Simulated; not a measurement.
# Response to strain in CdI2

Start from CdI2 in the CdI2 type structure (space group P-3m1, No. 164; a = 4.242 Å, c = 6.822 Å; layered, stacked along the Cartesian z axis). Axes: x lies along a and z along c of the hexagonal cell.

Strains are applied to the cell and any free atomic positions relax.

Calculations: DFT with PBE-D3(BJ), PAW potentials and a 420 eV plane-wave cutoff, no spin-orbit coupling.

Notes on the quantities. pressure: mean of the normal stresses, compression positive; energy relative to the base: free energy F.

```csv
variant,band gap,pressure,energy relative to the base,largest internal atomic displacement
base,2.30 eV,0.00 GPa,0 meV/atom,–
uniaxial strain ε_zz = −3.00 %,2.24 eV,0.49 GPa,+2.5 meV/atom,0.036 Å
uniaxial strain ε_zz = −2.50 %,2.25 eV,0.39 GPa,+1.7 meV/atom,0.031 Å
uniaxial strain ε_zz = −1.50 %,2.29 eV,0.21 GPa,+0.6 meV/atom,0.019 Å
uniaxial strain ε_zz = −1.00 %,2.30 eV,0.14 GPa,+0.3 meV/atom,0.013 Å
uniaxial strain ε_zz = −0.50 %,2.30 eV,0.07 GPa,+0.1 meV/atom,–
uniaxial strain ε_zz = +1.50 %,2.30 eV,-0.17 GPa,+0.5 meV/atom,0.020 Å
uniaxial strain ε_zz = +2.00 %,2.30 eV,-0.23 GPa,+0.8 meV/atom,0.027 Å
uniaxial strain ε_zz = +2.50 %,2.30 eV,-0.26 GPa,+1.3 meV/atom,0.035 Å
uniaxial strain ε_zz = +3.00 %,2.30 eV,-0.30 GPa,+1.8 meV/atom,0.042 Å
```

Spin-orbit coupling, missing from the scalar runs, can matter with I. No phonon test of stability was made.
